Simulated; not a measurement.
A structure of Pt-slab on TaC(111), Ta-ended-slab (a run towards one local minimum of the spacing) (the planes next to the gap being Ta below and Pt above; layers strained to one cell) off equilibrium:

```xyz
37
Lattice="5.3636 0.0000 0.0000 -2.6818 4.6450 0.0000 0.0000 0.0000 35.1310" Properties=species:S:1:pos:R:3 pbc="T T T"
Ta     0.8939     1.5483     9.0000
Ta     0.8939     4.6450     9.0000
Ta    -1.7878     3.0966     9.0000
C     -0.8939     4.6450    10.2875
C      1.7878     3.0966    10.2875
C     -0.8939     1.5483    10.2875
Ta     0.0000     0.0000    11.5750
Ta     0.0000     3.0966    11.5750
Ta     2.6818     1.5483    11.5750
C      0.8939     1.5483    12.8625
C      0.8939     4.6450    12.8625
C     -1.7878     3.0966    12.8625
Ta    -0.8939     4.6450    14.1500
Ta     1.7878     3.0966    14.1500
Ta    -0.8939     1.5483    14.1500
C      0.0000     0.0000    15.4375
C      0.0000     3.0966    15.4375
C      2.6818     1.5483    15.4375
Ta     0.8939     1.5483    16.7250
Ta     0.8939     4.6450    16.7250
Ta    -1.7878     3.0966    16.7250
Pt     1.3409     0.7742    19.3241
Pt     0.0000     3.0966    19.3241
Pt     4.0227     0.7742    19.3241
Pt     2.6818     3.0966    19.3241
Pt    -1.3409     3.8708    21.5931
Pt     0.0000     1.5483    21.5931
Pt     1.3409     3.8708    21.5931
Pt     2.6818     1.5483    21.5931
Pt     0.0000     0.0000    23.8621
Pt    -1.3409     2.3225    23.8621
Pt     2.6818     0.0000    23.8621
Pt     1.3409     2.3225    23.8621
Pt     1.3409     0.7742    26.1311
Pt     0.0000     3.0966    26.1311
Pt     4.0227     0.7742    26.1311
Pt     2.6818     3.0966    26.1311
```

Method: PBE+D3(BJ) (plane waves to 420 eV, PAW). Spin–orbit coupling is left out; the runs are not spin-polarised. Its k-point mesh 7×7×1, Fermi–Dirac width 0.05 eV. A dipole correction is on.

### Question
What forces act on the atoms (eV/Å, in the order given)?

### Answer
```csv
atom,Fx,Fy,Fz
Ta1,-0.005,0.005,1.616
Ta2,-0.002,-0.007,1.616
Ta3,0.007,0.002,1.616
C4,0.003,-0.002,-1.226
C5,-0.003,-0.001,-1.226
C6,0.000,0.003,-1.226
Ta7,0.000,0.000,-1.242
Ta8,0.000,0.000,-1.166
Ta9,0.000,0.000,-1.233
C10,-0.002,-0.003,-0.028
C11,0.004,0.000,-0.028
C12,-0.002,0.003,-0.028
Ta13,-0.009,0.037,1.241
Ta14,0.036,-0.010,1.241
Ta15,-0.027,-0.026,1.241
C16,0.000,0.000,1.165
C17,0.000,0.000,0.665
C18,0.000,0.000,1.138
Ta19,-0.124,0.316,0.225
Ta20,-0.212,-0.266,0.225
Ta21,0.336,-0.050,0.225
Pt22,0.079,-0.213,-2.006
Pt23,0.000,0.000,-2.657
Pt24,0.145,0.175,-2.006
Pt25,-0.224,0.038,-2.006
Pt26,-0.044,-0.076,0.230
Pt27,0.088,0.000,0.230
Pt28,-0.044,0.076,0.230
Pt29,0.000,0.000,0.218
Pt30,0.000,0.000,-0.180
Pt31,0.015,-0.061,-0.177
Pt32,-0.060,0.017,-0.177
Pt33,0.045,0.044,-0.177
Pt34,-0.005,0.025,0.926
Pt35,0.000,0.000,0.891
Pt36,-0.019,-0.017,0.926
Pt37,0.025,-0.008,0.926
```
